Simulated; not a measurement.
Start from Sn (space group I4_1/amd, No. 141; a = 5.886 Å, c = 3.184 Å).

Level of theory: r2SCAN (PAW; 500 eV plane waves; no spin-orbit coupling).

Before the change:

- Magnetic state = not spin-polarised
- Largest site moment = 0.00 μB
- c/a ratio = 0.541
- Density = 7.15 g/cm³

Modification: full substitution Sn → Ni, then cell and atoms are relaxed.

Task: Predict the new magnetic state, largest site moment, c/a ratio and density.

Result: The magnetic state goes from not spin-polarised to ferromagnetic; the largest site moment goes from zero to 0.79 μB; the c/a ratio stays nearly the same (0.541 → 0.544, a difference no larger than the shift in Sn's own value between k-meshes); the density increases by 1.28 g/cm³ to 8.43 g/cm³.

The magnetic state is the one reached from the starting moments; the real material's order can differ, and small cells can't hold many antiferromagnetic ones. No phonon test of stability was made. As relaxed here, Ni is a hypothetical phase, not in the database extracts checked.
